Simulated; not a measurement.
Start of a relaxation of ferroelectric LiNbO3 (0 0 1) on rock-salt LiF (1 1 1) (film strained to the substrate, started from cuts of the bulks and a machine-learned relaxation), prepared with a machine-learned potential:

```yaml
crystal:
  lattice:
    - [4.98255, 0.00000, -0.07153]
    - [-2.49128, 4.31502, 0.03418]
    - [-0.22435, -1.56627, 26.98892]
  atoms:
    - { symbol: F, position: [0.89129, 0.71777, 0.06586] }
    - { symbol: F, position: [0.55889, 0.05296, 0.06490] }
    - { symbol: F, position: [0.22223, 0.38278, 0.06415] }
    - { symbol: F, position: [0.94444, 0.10743, 0.15247] }
    - { symbol: F, position: [0.60964, 0.43965, 0.15243] }
    - { symbol: F, position: [0.27830, 0.77370, 0.15266] }
    - { symbol: F, position: [0.99038, 0.48315, 0.24018] }
    - { symbol: F, position: [0.65771, 0.81706, 0.24011] }
    - { symbol: F, position: [0.32406, 0.15047, 0.24011] }
    - { symbol: F, position: [0.00754, 0.82718, 0.32782] }
    - { symbol: F, position: [0.67318, 0.15988, 0.32807] }
    - { symbol: F, position: [0.34055, 0.49318, 0.32803] }
    - { symbol: F, position: [0.01116, 0.15869, 0.41520] }
    - { symbol: F, position: [0.68026, 0.49477, 0.41574] }
    - { symbol: F, position: [0.34528, 0.82440, 0.41568] }
    - { symbol: Li, position: [0.88081, 0.01939, 0.02180] }
    - { symbol: Li, position: [0.54565, 0.38241, 0.02240] }
    - { symbol: Li, position: [0.17527, 0.67536, 0.02091] }
    - { symbol: Li, position: [0.91183, 0.40562, 0.10809] }
    - { symbol: Li, position: [0.57979, 0.74563, 0.10818] }
    - { symbol: Li, position: [0.25049, 0.07685, 0.10824] }
    - { symbol: Li, position: [0.96804, 0.79746, 0.19477] }
    - { symbol: Li, position: [0.63557, 0.13148, 0.19497] }
    - { symbol: Li, position: [0.30152, 0.46419, 0.19492] }
    - { symbol: Li, position: [0.00379, 0.16190, 0.28191] }
    - { symbol: Li, position: [0.66969, 0.49506, 0.28175] }
    - { symbol: Li, position: [0.33739, 0.82966, 0.28158] }
    - { symbol: Li, position: [0.01170, 0.49954, 0.36927] }
    - { symbol: Li, position: [0.67969, 0.82997, 0.36962] }
    - { symbol: Li, position: [0.34501, 0.16573, 0.36994] }
    - { symbol: Li, position: [0.02579, 0.83958, 0.45811] }
    - { symbol: Li, position: [0.68495, 0.16352, 0.45707] }
    - { symbol: Li, position: [0.34511, 0.49928, 0.45770] }
    - { symbol: Li, position: [0.37226, 0.84082, 0.54464] }
    - { symbol: Li, position: [0.17178, 0.32812, 0.94347] }
    - { symbol: Nb, position: [0.69186, 0.49711, 0.55322] }
    - { symbol: Nb, position: [0.05839, 0.18605, 0.55859] }
    - { symbol: O, position: [0.83265, 0.33100, 0.97191] }
    - { symbol: O, position: [0.51906, 0.68047, 0.97266] }
    - { symbol: O, position: [0.02706, 0.47790, 0.50942] }
    - { symbol: O, position: [0.17897, 0.99368, 0.97184] }
    - { symbol: O, position: [0.35681, 0.15848, 0.50617] }
    - { symbol: O, position: [0.70783, 0.82958, 0.51019] }
    - { symbol: Li, position: [0.07818, 0.23061, 0.72797] }
    - { symbol: Li, position: [0.72163, 0.53985, 0.65123] }
    - { symbol: Nb, position: [0.39330, 0.87628, 0.66054] }
    - { symbol: Nb, position: [0.75621, 0.57202, 0.75420] }
    - { symbol: O, position: [0.38827, 0.55644, 0.60386] }
    - { symbol: O, position: [0.05804, 0.85737, 0.60204] }
    - { symbol: O, position: [0.71461, 0.85550, 0.69580] }
    - { symbol: O, position: [0.69040, 0.18871, 0.60237] }
    - { symbol: O, position: [0.05593, 0.57564, 0.69517] }
    - { symbol: O, position: [0.43546, 0.23530, 0.69535] }
    - { symbol: Li, position: [0.82470, 0.64770, 0.92069] }
    - { symbol: Li, position: [0.44645, 0.93130, 0.82287] }
    - { symbol: Nb, position: [0.12340, 0.27684, 0.84276] }
    - { symbol: Nb, position: [0.49822, 0.98719, 0.93657] }
    - { symbol: O, position: [0.08453, 0.93043, 0.78706] }
    - { symbol: O, position: [0.79564, 0.26551, 0.78671] }
    - { symbol: O, position: [0.44296, 0.26009, 0.87987] }
    - { symbol: O, position: [0.41560, 0.55423, 0.78645] }
    - { symbol: O, position: [0.79499, 0.97869, 0.87926] }
    - { symbol: O, position: [0.16656, 0.62543, 0.88107] }
```

These are PBE (plane waves to 420 eV, PAW) values and carry that method's errors. Spin–orbit coupling is left out; the runs are not spin-polarised. Its k-point mesh 5×5×1, Fermi–Dirac width 0.05 eV.

Held fixed: cell quantities a, b, gamma; free forces relaxed under 0.04 eV/Å.

### Question
What does it relax into, and how much energy is released?

### Answer
The energy falls by 0.791 eV, and the end has space group P1.

```yaml
crystal:
  lattice:
    - [4.98218, 0.00005, -0.09363]
    - [-2.49069, 4.31493, 0.06960]
    - [-0.34936, -1.41398, 26.61854]
  atoms:
    - { symbol: F, position: [0.88849, 0.70869, 0.06342] }
    - { symbol: F, position: [0.55536, 0.04212, 0.06396] }
    - { symbol: F, position: [0.22153, 0.37505, 0.06247] }
    - { symbol: F, position: [0.91688, 0.06718, 0.15165] }
    - { symbol: F, position: [0.58245, 0.40059, 0.15165] }
    - { symbol: F, position: [0.24900, 0.73268, 0.15165] }
    - { symbol: F, position: [0.94376, 0.42521, 0.24002] }
    - { symbol: F, position: [0.61073, 0.75886, 0.24001] }
    - { symbol: F, position: [0.27734, 0.09196, 0.23999] }
    - { symbol: F, position: [0.97263, 0.78448, 0.32836] }
    - { symbol: F, position: [0.63841, 0.11766, 0.32839] }
    - { symbol: F, position: [0.30574, 0.45113, 0.32831] }
    - { symbol: F, position: [0.99979, 0.14427, 0.41636] }
    - { symbol: F, position: [0.66877, 0.47933, 0.41681] }
    - { symbol: F, position: [0.33426, 0.80801, 0.41690] }
    - { symbol: Li, position: [0.88372, 0.02110, 0.01917] }
    - { symbol: Li, position: [0.54919, 0.38033, 0.01920] }
    - { symbol: Li, position: [0.19008, 0.68658, 0.01912] }
    - { symbol: Li, position: [0.90001, 0.38440, 0.10764] }
    - { symbol: Li, position: [0.56788, 0.72341, 0.10763] }
    - { symbol: Li, position: [0.23890, 0.05544, 0.10762] }
    - { symbol: Li, position: [0.93018, 0.74633, 0.19589] }
    - { symbol: Li, position: [0.59681, 0.07962, 0.19612] }
    - { symbol: Li, position: [0.26347, 0.41296, 0.19599] }
    - { symbol: Li, position: [0.95868, 0.10536, 0.28436] }
    - { symbol: Li, position: [0.62475, 0.43865, 0.28431] }
    - { symbol: Li, position: [0.29155, 0.77169, 0.28439] }
    - { symbol: Li, position: [0.98437, 0.46378, 0.37264] }
    - { symbol: Li, position: [0.65483, 0.79816, 0.37274] }
    - { symbol: Li, position: [0.32102, 0.13151, 0.37273] }
    - { symbol: Li, position: [0.02404, 0.82985, 0.46161] }
    - { symbol: Li, position: [0.67989, 0.15211, 0.46217] }
    - { symbol: Li, position: [0.34043, 0.48809, 0.45907] }
    - { symbol: Li, position: [0.37899, 0.86280, 0.54736] }
    - { symbol: Li, position: [0.18294, 0.34016, 0.93988] }
    - { symbol: Nb, position: [0.68493, 0.52209, 0.55436] }
    - { symbol: Nb, position: [0.08592, 0.22292, 0.55981] }
    - { symbol: O, position: [0.84506, 0.34103, 0.96973] }
    - { symbol: O, position: [0.53168, 0.69612, 0.96971] }
    - { symbol: O, position: [0.02621, 0.49700, 0.51197] }
    - { symbol: O, position: [0.20000, 0.00942, 0.96973] }
    - { symbol: O, position: [0.36130, 0.17202, 0.50747] }
    - { symbol: O, position: [0.71342, 0.85089, 0.51202] }
    - { symbol: Li, position: [0.11642, 0.27998, 0.72337] }
    - { symbol: Li, position: [0.76406, 0.59609, 0.65085] }
    - { symbol: Nb, position: [0.42903, 0.92560, 0.65907] }
    - { symbol: Nb, position: [0.78797, 0.61829, 0.75217] }
    - { symbol: O, position: [0.41971, 0.59756, 0.60598] }
    - { symbol: O, position: [0.08052, 0.88508, 0.60219] }
    - { symbol: O, position: [0.74608, 0.90327, 0.69695] }
    - { symbol: O, position: [0.71953, 0.22614, 0.60372] }
    - { symbol: O, position: [0.09703, 0.63487, 0.69657] }
    - { symbol: O, position: [0.48001, 0.28499, 0.69642] }
    - { symbol: Li, position: [0.84206, 0.66675, 0.91670] }
    - { symbol: Li, position: [0.47643, 0.97177, 0.81852] }
    - { symbol: Nb, position: [0.15038, 0.31042, 0.83966] }
    - { symbol: Nb, position: [0.51403, 0.00494, 0.93349] }
    - { symbol: O, position: [0.11352, 0.97419, 0.78703] }
    - { symbol: O, position: [0.83143, 0.31760, 0.78738] }
    - { symbol: O, position: [0.46467, 0.28953, 0.87901] }
    - { symbol: O, position: [0.45588, 0.59887, 0.78711] }
    - { symbol: O, position: [0.82864, 0.02040, 0.87897] }
    - { symbol: O, position: [0.19591, 0.65662, 0.87902] }
```
